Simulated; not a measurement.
A structure of (K,Na)(Nb,Ta)O3 alloy cell K2Na2NbTa3O12 (perovskite start) off equilibrium:

```yaml
crystal:
  lattice:
    - [4.00790, 4.01980, -0.00210]
    - [-4.00809, 4.01999, -0.00225]
    - [0.00015, -0.00436, 8.04065]
  atoms:
    - { symbol: Na, position: [0.99186, 0.99103, 0.01131] }
    - { symbol: Na, position: [0.99078, 0.99280, 0.50950] }
    - { symbol: K, position: [0.49925, 0.50137, 0.00080] }
    - { symbol: K, position: [0.49935, 0.50236, 0.50091] }
    - { symbol: Ta, position: [0.49731, 0.00017, 0.25252] }
    - { symbol: Ta, position: [0.49652, 0.99781, 0.75267] }
    - { symbol: Ta, position: [0.99759, 0.49914, 0.25444] }
    - { symbol: Nb, position: [0.99658, 0.49658, 0.75487] }
    - { symbol: O, position: [0.50913, 0.00575, 0.99585] }
    - { symbol: O, position: [0.50659, 0.00504, 0.49528] }
    - { symbol: O, position: [0.00307, 0.50697, 0.99662] }
    - { symbol: O, position: [0.00531, 0.50811, 0.49456] }
    - { symbol: O, position: [0.25398, 0.75601, 0.24457] }
    - { symbol: O, position: [0.25540, 0.75849, 0.74632] }
    - { symbol: O, position: [0.75514, 0.25433, 0.24636] }
    - { symbol: O, position: [0.75588, 0.25462, 0.74441] }
    - { symbol: O, position: [0.25204, 0.25217, 0.24341] }
    - { symbol: O, position: [0.25533, 0.25410, 0.74453] }
    - { symbol: O, position: [0.75778, 0.75864, 0.24431] }
    - { symbol: O, position: [0.75898, 0.76160, 0.74377] }
```

Method: PBE (plane waves to 420 eV, PAW). No spin–orbit coupling; the runs are not spin-polarised. Its k-point mesh 4×4×3, Fermi–Dirac width 0.01 eV.

Question: What forces act on the atoms (eV/Å, in the order given), and what is the pressure?

Answer: 
```
atom      Fx      Fy      Fz
----  ------  ------  ------
Na1   -0.006  -0.012   0.007
Na2    0.008  -0.016   0.011
K3     0.007   0.017  -0.025
K4     0.017   0.006  -0.022
Ta5    0.019  -0.074   0.034
Ta6    0.013  -0.092   0.055
Ta7   -0.013  -0.024   0.097
Nb8   -0.017  -0.160   0.131
O9    -0.003  -0.001  -0.087
O10   -0.007  -0.003   0.005
O11    0.002  -0.001  -0.456
O12    0.002  -0.007   0.167
O13   -0.029   0.021  -0.012
O14   -0.020  -0.165  -0.001
O15    0.029   0.086  -0.020
O16    0.020   0.447   0.017
O17   -0.058  -0.006   0.024
O18   -0.328  -0.021   0.031
O19    0.050   0.015   0.011
O20    0.315  -0.010   0.032
```

Pressure: -1.47 GPa.
